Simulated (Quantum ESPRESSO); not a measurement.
**A self-consistent single point of MgAl (Fm-3m, 2 atoms in the cell) with Quantum ESPRESSO**

Computed with LDA (PZ), GBRV 1.5 ultrasoft (LDA) pseudopotentials (plane waves; Quantum ESPRESSO).

Input:

```fortran
&CONTROL
 calculation = 'scf'
 outdir = './out'
 pseudo_dir = './'
 verbosity = 'high'
 tprnfor = .true.
 tstress = .true.
/
&SYSTEM
 ibrav = 0
 nat = 2
 ntyp = 2
 ecutwfc = 40
 ecutrho = 200
 occupations = 'smearing'
 smearing = 'gauss'
 degauss = 0.0073499
/
&ELECTRONS
 conv_thr = 1.0d-9
/
ATOMIC_SPECIES
Mg    24.3050  mg_lda_v1.4.uspp.F.UPF
Al    26.9815  al_lda_v1.uspp.F.UPF
ATOMIC_POSITIONS {crystal}
Mg    0.50000000    0.50000000    0.50000000
Al    0.00000000    0.00000000    0.00000000
K_POINTS {automatic}
8 8 8  0 0 0
CELL_PARAMETERS {angstrom}
   0.00000000     2.87580500     2.87580500
   2.87580500     0.00000000     2.87580500
   2.87580500     2.87580500     0.00000000
```

The program printed (abridged):

```
     Message from routine setup:
     using ibrav=0 with symmetry is DISCOURAGED, use correct ibrav instead
     G-vector sticks info
     --------------------
     sticks:   dense  smooth     PW     G-vecs:    dense   smooth      PW
     Sum         817     649    199                15353    10969    1917

     bravais-lattice index     =            0
     lattice parameter (alat)  =       7.6855  a.u.
     unit-cell volume          =     320.9999 (a.u.)^3
     number of atoms/cell      =            2
     number of atomic types    =            2
     number of electrons       =        13.00
     number of Kohn-Sham states=           11
     kinetic-energy cutoff     =      40.0000  Ry
     charge density cutoff     =     200.0000  Ry
     scf convergence threshold =      1.0E-09
     mixing beta               =       0.7000
     number of iterations used =            8  plain     mixing
     Exchange-correlation= SLA  PZ   NOGX NOGC
                           (   1   1   0   0   0   0   0)

     crystal axes: (cart. coord. in units of alat)
               a(1) = (   0.000000   0.707107   0.707107 )
               a(2) = (   0.707107   0.000000   0.707107 )
               a(3) = (   0.707107   0.707107   0.000000 )

     reciprocal axes: (cart. coord. in units 2 pi/alat)
               b(1) = ( -0.707107  0.707107  0.707107 )
               b(2) = (  0.707107 -0.707107  0.707107 )
               b(3) = (  0.707107  0.707107 -0.707107 )

     ./mg_lda_v1.4.uspp.F.UPF
     Pseudo is Ultrasoft, Zval = 10.0
     Using radial grid of  821 points,  7 beta functions with:
     Q(r) pseudized with  8 coefficients,  rinner =    1.200   1.200   1.200
                                                       1.200   1.200

     ./al_lda_v1.uspp.F.UPF
     Pseudo is Ultrasoft + core correction, Zval =  3.0
     Using radial grid of  893 points,  3 beta functions with:
     Q(r) pseudized with  8 coefficients,  rinner =    0.900   0.900   0.900
                                                       0.900   0.900

     atomic species   valence    mass     pseudopotential
     Mg               10.00    24.30500     Mg( 1.00)
     Al                3.00    26.98150     Al( 1.00)

     48 Sym. Ops., with inversion, found

   Cartesian axes

     site n.     atom                  positions (alat units)
         1        Mg     tau(   1) = (   0.7071068   0.7071068   0.7071068  )
         2        Al     tau(   2) = (   0.0000000   0.0000000   0.0000000  )

   Crystallographic axes

     site n.     atom                  positions (cryst. coord.)
         1        Mg     tau(   1) = (  0.5000000  0.5000000  0.5000000  )
         2        Al     tau(   2) = (  0.0000000  0.0000000  0.0000000  )

     number of k points=    29  Gaussian smearing, width (Ry)=  0.0073
                       cart. coord. in units 2pi/alat
        k(    1) = (   0.0000000   0.0000000   0.0000000), wk =   0.0039062
        k(    2) = (   0.0883883   0.0883883  -0.0883883), wk =   0.0312500
        k(    3) = (   0.1767767   0.1767767  -0.1767767), wk =   0.0312500
   [... 26 lines left out ...]

     Dense  grid:    15353 G-vectors     FFT dimensions: (  36,  36,  36)

     Smooth grid:    10969 G-vectors     FFT dimensions: (  32,  32,  32)

     Initial potential from superposition of free atoms

     starting charge      12.6976, renormalised to      13.0000

     Self-consistent Calculation

     iteration #  1     ecut=    40.00 Ry     beta= 0.70
     Davidson diagonalization with overlap

---- Real-time Memory Report at c_bands before calling an iterative solver
            95 MiB given to the printing process from OS
            26 MiB allocation reported by mallinfo(arena+hblkhd)
------------------
     ethr =  1.00E-02,  avg # of iterations =  6.0

     Threshold (ethr) on eigenvalues was too large:
     Diagonalizing with lowered threshold

     Davidson diagonalization with overlap

---- Real-time Memory Report at c_bands before calling an iterative solver
           105 MiB given to the printing process from OS
            40 MiB allocation reported by mallinfo(arena+hblkhd)
------------------
     ethr =  9.29E-04,  avg # of iterations =  1.1

     total energy              =    -131.60789486 Ry
     estimated scf accuracy    <       0.12050674 Ry

     iteration #  2     ecut=    40.00 Ry     beta= 0.70
     Davidson diagonalization with overlap

---- Real-time Memory Report at c_bands before calling an iterative solver
           115 MiB given to the printing process from OS
            43 MiB allocation reported by mallinfo(arena+hblkhd)
------------------
     ethr =  9.27E-04,  avg # of iterations =  2.0

     total energy              =    -131.63783868 Ry
     estimated scf accuracy    <       0.00558513 Ry

     iteration #  3     ecut=    40.00 Ry     beta= 0.70
     Davidson diagonalization with overlap

---- Real-time Memory Report at c_bands before calling an iterative solver
           118 MiB given to the printing process from OS
            43 MiB allocation reported by mallinfo(arena+hblkhd)
------------------
     ethr =  4.30E-05,  avg # of iterations =  3.9

     total energy              =    -131.63849588 Ry
     estimated scf accuracy    <       0.00015158 Ry

     iteration #  4     ecut=    40.00 Ry     beta= 0.70
     Davidson diagonalization with overlap

---- Real-time Memory Report at c_bands before calling an iterative solver
           118 MiB given to the printing process from OS
            43 MiB allocation reported by mallinfo(arena+hblkhd)
------------------
     ethr =  1.17E-06,  avg # of iterations =  4.2

     total energy              =    -131.63850655 Ry
     estimated scf accuracy    <       0.00000274 Ry

     iteration #  5     ecut=    40.00 Ry     beta= 0.70
     Davidson diagonalization with overlap

---- Real-time Memory Report at c_bands before calling an iterative solver
           119 MiB given to the printing process from OS
            44 MiB allocation reported by mallinfo(arena+hblkhd)
------------------
     ethr =  2.11E-08,  avg # of iterations =  2.0

     total energy              =    -131.63850717 Ry
     estimated scf accuracy    <       0.00000022 Ry

     iteration #  6     ecut=    40.00 Ry     beta= 0.70
     Davidson diagonalization with overlap

---- Real-time Memory Report at c_bands before calling an iterative solver
           119 MiB given to the printing process from OS
            44 MiB allocation reported by mallinfo(arena+hblkhd)
------------------
     ethr =  1.70E-09,  avg # of iterations =  2.0

     End of self-consistent calculation

          k = 0.0000 0.0000 0.0000 (  1363 PWs)   bands (ev):

   -70.7414 -38.1771 -38.1771 -38.1771  -3.3755   7.7741   7.7741   7.7741
    10.2393  10.2393  11.3858

     occupation numbers
     1.0000   1.0000   1.0000   1.0000   1.0000   0.0000   0.0000   0.0000
     0.0000   0.0000   0.0000

          k = 0.0884 0.0884-0.0884 (  1384 PWs)   bands (ev):

   -70.7414 -38.1773 -38.1771 -38.1771  -3.1709   6.2250   7.5519   7.5519
    10.1713  10.7038  10.7038

     occupation numbers
     1.0000   1.0000   1.0000   1.0000   1.0000   0.0000   0.0000   0.0000
     0.0000   0.0000   0.0000

   [... 27 blocks of this kind left out ...]

     the Fermi energy is     4.3595 ev

!    total energy              =    -131.63850721 Ry
     estimated scf accuracy    <          4.7E-10 Ry
     smearing contrib. (-TS)   =      -0.00046865 Ry
     internal energy E=F+TS    =    -131.63803856 Ry

     The total energy is F=E-TS. E is the sum of the following terms:
     one-electron contribution =    -115.22955628 Ry
     hartree contribution      =      56.06857358 Ry
     xc contribution           =     -20.48187503 Ry
     ewald contribution        =     -51.99518083 Ry

     convergence has been achieved in   6 iterations

     Forces acting on atoms (cartesian axes, Ry/au):

     atom    1 type  1   force =    -0.00000000    0.00000000   -0.00000000
     atom    2 type  2   force =    -0.00000000   -0.00000000    0.00000000

     Total force =     0.000000     Total SCF correction =     0.000000

          total   stress  (Ry/bohr**3)                   (kbar)     P=      -19.21
  -0.00013058   0.00000000   0.00000000          -19.21        0.00        0.00
   0.00000000  -0.00013058   0.00000000            0.00      -19.21        0.00
   0.00000000   0.00000000  -0.00013058            0.00        0.00      -19.21

   JOB DONE.
```

The run converged in 6 iterations.

The starting cell comes from a database of computed structures (which also holds hypothetical and non-ambient phases and stackings), without a prior relaxation at this level.
